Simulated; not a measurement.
The starting structures come from a database of crystals and need not be the phases stable at ambient conditions.

 Where the default PAW files enter, the runs use the earlier of the program's two default sets.

```
RuSi
1.0
    4.70860     0.00000     0.00000
    0.00000     6.65897     0.00000
    0.00000     3.32948     3.32948
Si Ru
4 4
Cartesian
  1.58953   7.24216   1.66474
  3.94383   4.41103   0.00000
  3.11907   4.99422   2.74629
  0.76477   3.32948   2.24793
  2.96364   2.52648   1.66474
  0.60934   2.46775   0.00000
  1.74496   4.99422   0.80300
  4.09926   6.65897   0.86174
```

Space group of this cell: P2_13. The cell is taken as given.

Calculation: r2SCAN (plane waves, PAW).

The current runs along the normal of the first two printed vectors; no spin-orbit coupling. Scaled by the factor s: the length along the current (ions clamped). The meshes follow the cell: 6×8×10 and 6×6 across at s = 0.97, 10×10×10 and 6×6 across at s = 1.00, 6×6×10 and 6×6 across at s = 1.03.

```tsv
s	mean pressure (GPa)	slowest mid-gap decay constant κ (1/Å)
0.97	8.4	?
1.00	-0.3	0.105
1.03	-7.4	0.094
```

Problem. Take the slope of the slowest mid-gap decay constant κ against ln s from the two given rows, extrapolate to s = 0.97, and say what the run there gives.

Solution. Slope = (0.094 − 0.105) / ln 1.03 = -0.372 1/Å. The line gives 0.105 + (-0.372) × ln 0.97 = 0.116 1/Å. The run gives 0.114 1/Å, close to the line. The remaining 0.002 1/Å is no evidence of curvature: the k-meshes differ between the rows, and the 6×6 mesh across the current is coarse.
